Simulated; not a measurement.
The starting structures come from a database of crystals and need not be the phases stable at ambient conditions.

 Where the default PAW files enter, the runs use the earlier of the program's two default sets.

Inside the gap of an insulator the Bloch states are evanescent, with a wavenumber k + iκ along the transport direction.

Data:

```xyz
3
Lattice="3.1553 0.0000 0.0000 0.0000 8.3025 0.0000 1.5777 4.1513 1.5777" Properties=species:S:1:pos:R:3 pbc="T T T"
Al     1.5777     9.6420     1.5777
Al     0.0000     2.8118     0.0000
Os     0.0000     0.0000     0.0000
```

Space group of this cell: I4/mmm. The cell is taken as given.

Transport runs along the normal of the first two printed cell vectors, the (100) plane of the conventional cell.

The gap is the functional's own, uncorrected, and κ follows it; spin-orbit coupling is left out. Mid-gap values are interpolated between the computed energies. The smallest κ is sought on a 10×4 mesh of in-plane wavevectors; between its points κ may be lower still.

### Question
Compute, with r2SCAN, the band gap and the smallest decay constant κ at mid-gap.

### Answer
Gap 0.48 eV on a 18×18×18 mesh; κ = 0.134 1/Å, at (0.300, 0.500) of the in-plane reciprocal vectors. At the zone centre, at the nearest computed energy, the slowest state has κ = 0.20 1/Å.
